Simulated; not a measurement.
A structure of (BaTiO3)1/(SrHfO3)9 cubic perovskite (001) superlattice on SrHfO3 (BaTiO3 and SrHfO3 held in this type, which need not be the stable form; untilted, as the cell's symmetry holds it, where a distortion can lie lower) off equilibrium:

```yaml
crystal:
  lattice:
    - [4.15038, 0.00000, 0.00000]
    - [0.00000, 4.15038, 0.00000]
    - [0.00000, 0.00000, 41.33335]
  atoms:
    - { symbol: Ba, position: [0.00000, 0.00000, 0.00000] }
    - { symbol: O, position: [0.50000, 0.50000, 0.00000] }
    - { symbol: Ti, position: [0.50000, 0.50000, 0.04814] }
    - { symbol: O, position: [0.50000, 0.00000, 0.04814] }
    - { symbol: O, position: [0.00000, 0.50000, 0.04814] }
    - { symbol: Sr, position: [0.00000, 0.00000, 0.09732] }
    - { symbol: O, position: [0.50000, 0.50000, 0.09732] }
    - { symbol: Hf, position: [0.50000, 0.50000, 0.14753] }
    - { symbol: O, position: [0.50000, 0.00000, 0.14753] }
    - { symbol: O, position: [0.00000, 0.50000, 0.14753] }
    - { symbol: Sr, position: [0.00000, 0.00000, 0.19773] }
    - { symbol: O, position: [0.50000, 0.50000, 0.19773] }
    - { symbol: Hf, position: [0.50000, 0.50000, 0.24794] }
    - { symbol: O, position: [0.50000, 0.00000, 0.24794] }
    - { symbol: O, position: [0.00000, 0.50000, 0.24794] }
    - { symbol: Sr, position: [0.00000, 0.00000, 0.29814] }
    - { symbol: O, position: [0.50000, 0.50000, 0.29814] }
    - { symbol: Hf, position: [0.50000, 0.50000, 0.34835] }
    - { symbol: O, position: [0.50000, 0.00000, 0.34835] }
    - { symbol: O, position: [0.00000, 0.50000, 0.34835] }
    - { symbol: Sr, position: [0.00000, 0.00000, 0.39856] }
    - { symbol: O, position: [0.50000, 0.50000, 0.39856] }
    - { symbol: Hf, position: [0.50000, 0.50000, 0.44876] }
    - { symbol: O, position: [0.50000, 0.00000, 0.44876] }
    - { symbol: O, position: [0.00000, 0.50000, 0.44876] }
    - { symbol: Sr, position: [0.00000, 0.00000, 0.49897] }
    - { symbol: O, position: [0.50000, 0.50000, 0.49897] }
    - { symbol: Hf, position: [0.50000, 0.50000, 0.54918] }
    - { symbol: O, position: [0.50000, 0.00000, 0.54918] }
    - { symbol: O, position: [0.00000, 0.50000, 0.54918] }
    - { symbol: Sr, position: [0.00000, 0.00000, 0.59938] }
    - { symbol: O, position: [0.50000, 0.50000, 0.59938] }
    - { symbol: Hf, position: [0.50000, 0.50000, 0.64959] }
    - { symbol: O, position: [0.50000, 0.00000, 0.64959] }
    - { symbol: O, position: [0.00000, 0.50000, 0.64959] }
    - { symbol: Sr, position: [0.00000, 0.00000, 0.69979] }
    - { symbol: O, position: [0.50000, 0.50000, 0.69979] }
    - { symbol: Hf, position: [0.50000, 0.50000, 0.75000] }
    - { symbol: O, position: [0.50000, 0.00000, 0.75000] }
    - { symbol: O, position: [0.00000, 0.50000, 0.75000] }
    - { symbol: Sr, position: [0.00000, 0.00000, 0.80021] }
    - { symbol: O, position: [0.50000, 0.50000, 0.80021] }
    - { symbol: Hf, position: [0.50000, 0.50000, 0.85041] }
    - { symbol: O, position: [0.50000, 0.00000, 0.85041] }
    - { symbol: O, position: [0.00000, 0.50000, 0.85041] }
    - { symbol: Sr, position: [0.00000, 0.00000, 0.90062] }
    - { symbol: O, position: [0.50000, 0.50000, 0.90062] }
    - { symbol: Hf, position: [0.50000, 0.50000, 0.95082] }
    - { symbol: O, position: [0.50000, 0.00000, 0.95082] }
    - { symbol: O, position: [0.00000, 0.50000, 0.95082] }
```

Method: PBE (plane waves to 420 eV, PAW). Scalar-relativistic, without spin–orbit coupling; the runs are not spin-polarised. Its k-point mesh 6×6×1, Fermi–Dirac width 0.01 eV.

Task: What forces act on the atoms (eV/Å, in the order given), and what is the pressure?

Result: 
| atom | Fx | Fy | Fz |
|---|---|---|---|
| Ba1 | 0.000 | 0.000 | 0.343 |
| O2 | 0.000 | 0.000 | 1.683 |
| Ti3 | 0.000 | 0.000 | 0.477 |
| O4 | 0.000 | 0.000 | 0.276 |
| O5 | 0.000 | 0.000 | 0.276 |
| Sr6 | 0.000 | 0.000 | -0.247 |
| O7 | 0.000 | 0.000 | -1.319 |
| Hf8 | 0.000 | 0.000 | 0.003 |
| O9 | 0.000 | 0.000 | 0.022 |
| O10 | 0.000 | 0.000 | 0.022 |
| Sr11 | 0.000 | 0.000 | -0.015 |
| O12 | 0.000 | 0.000 | -0.032 |
| Hf13 | 0.000 | 0.000 | 0.004 |
| O14 | 0.000 | 0.000 | 0.000 |
| O15 | 0.000 | 0.000 | 0.000 |
| Sr16 | 0.000 | 0.000 | 0.000 |
| O17 | 0.000 | 0.000 | -0.005 |
| Hf18 | 0.000 | 0.000 | 0.004 |
| O19 | 0.000 | 0.000 | -0.001 |
| O20 | 0.000 | 0.000 | -0.001 |
| Sr21 | 0.000 | 0.000 | 0.001 |
| O22 | 0.000 | 0.000 | -0.003 |
| Hf23 | 0.000 | 0.000 | 0.003 |
| O24 | 0.000 | 0.000 | -0.001 |
| O25 | 0.000 | 0.000 | -0.001 |
| Sr26 | 0.000 | 0.000 | 0.002 |
| O27 | 0.000 | 0.000 | -0.003 |
| Hf28 | 0.000 | 0.000 | 0.003 |
| O29 | 0.000 | 0.000 | -0.001 |
| O30 | 0.000 | 0.000 | -0.001 |
| Sr31 | 0.000 | 0.000 | 0.002 |
| O32 | 0.000 | 0.000 | -0.003 |
| Hf33 | 0.000 | 0.000 | 0.003 |
| O34 | 0.000 | 0.000 | -0.001 |
| O35 | 0.000 | 0.000 | -0.001 |
| Sr36 | 0.000 | 0.000 | 0.002 |
| O37 | 0.000 | 0.000 | -0.003 |
| Hf38 | 0.000 | 0.000 | 0.003 |
| O39 | 0.000 | 0.000 | -0.001 |
| O40 | 0.000 | 0.000 | -0.001 |
| Sr41 | 0.000 | 0.000 | 0.001 |
| O42 | 0.000 | 0.000 | -0.004 |
| Hf43 | 0.000 | 0.000 | 0.004 |
| O44 | 0.000 | 0.000 | -0.001 |
| O45 | 0.000 | 0.000 | -0.001 |
| Sr46 | 0.000 | 0.000 | -0.046 |
| O47 | 0.000 | 0.000 | -0.035 |
| Hf48 | 0.000 | 0.000 | -0.827 |
| O49 | 0.000 | 0.000 | -0.291 |
| O50 | 0.000 | 0.000 | -0.291 |

Pressure: -0.70 GPa.
